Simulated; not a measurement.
A 65-atom cell of C interstitial in 3C silicon carbide, charge +1, off equilibrium (a step of a relaxation). All values below come from PBE, PAW (plane waves to 420 eV). 2×2×2 shifted k-points, spin-polarised from a moment of 1 μB. The relaxation began from the geometry relaxed at the charge before, with small random moves. Other starts of this defect can end lower.

```
65
Lattice="8.760 0.000 0.000 0.000 0.000 -8.760 0.000 8.760 0.000" Properties=species:S:1:pos:R:3 pbc="T T T"
Si    -0.013    -0.007     0.041
Si    -0.179     2.368    -1.903
Si     2.190     2.200     0.040
Si     2.261    -0.076    -2.037
C      1.097     3.364    -0.993
C      1.341     0.839    -3.780
C      3.315     1.105    -1.041
C      3.269     3.276    -3.270
Si    -0.021     4.425     0.066
Si    -0.007     6.562    -2.169
Si     2.193     6.545     0.038
Si     2.179     4.387    -2.168
C      1.080     7.630    -1.037
C      1.090     5.475    -3.262
C      3.283     5.469    -1.073
C      3.289     7.654    -3.248
Si    -0.091    -0.118    -4.532
Si    -0.007     2.189    -6.560
Si     2.303     2.269    -4.528
Si     2.200    -0.014    -6.580
C      1.082     3.301    -5.472
C      1.091     1.095    -7.646
C      3.337     1.081    -5.516
C      3.288     3.293    -7.634
Si    -0.003     4.381    -4.342
Si    -0.015     6.537    -6.566
Si     2.187     6.562    -4.358
Si     2.195     4.397    -6.557
C      1.104     7.607    -5.517
C      1.093     5.477    -7.632
C      3.285     5.475    -5.447
C      3.296     7.650    -7.652
Si     4.401    -0.010     0.037
Si     4.382     2.188    -2.169
Si     6.520     2.206     0.065
Si     6.557     0.005    -2.167
C      5.460     3.292    -1.066
C      5.468     1.095    -3.261
C      7.583     1.090    -0.992
C      7.647     3.297    -3.236
Si     4.374     4.386     0.028
Si     4.384     6.560    -2.157
Si     6.558     6.572     0.028
Si     6.540     4.404    -2.152
C      5.476     7.663    -1.074
C      5.465     5.478    -3.259
C      7.651     5.485    -1.067
C      7.667     7.673    -3.269
Si     4.382    -0.004    -4.358
Si     4.406     2.199    -6.566
Si     6.562     2.188    -4.341
Si     6.545    -0.011    -6.556
C      5.477     3.285    -5.441
C      5.466     1.091    -7.631
C      7.641     1.103    -5.472
C      7.649     3.295    -7.634
Si     4.383     4.387    -4.357
Si     4.380     6.564    -6.545
Si     6.556     6.560    -4.357
Si     6.561     4.382    -6.535
C      5.469     7.658    -5.447
C      5.471     5.473    -7.637
C      7.659     5.466    -5.441
C      7.652     7.655    -7.634
C      0.974     1.196    -2.564
```

Task: Which atoms (counted from 1) feel the largest forces, and how much energy is released by the end of this relaxation?

Result: 
| atom | Fx | Fy | Fz | size (eV/Å) |
|---|---|---|---|---|
| C6 | -0.51 | 0.53 | 0.21 | 0.77 |
| Si2 | -0.38 | 0.29 | -0.22 | 0.53 |
| C65 | 0.37 | -0.25 | -0.17 | 0.48 |
| Si17 | 0.36 | -0.10 | -0.08 | 0.38 |
| Si4 | 0.14 | -0.18 | 0.28 | 0.36 |
| Si19 | 0.02 | -0.30 | -0.13 | 0.33 |
Relaxation lowers the energy by 0.22 eV.
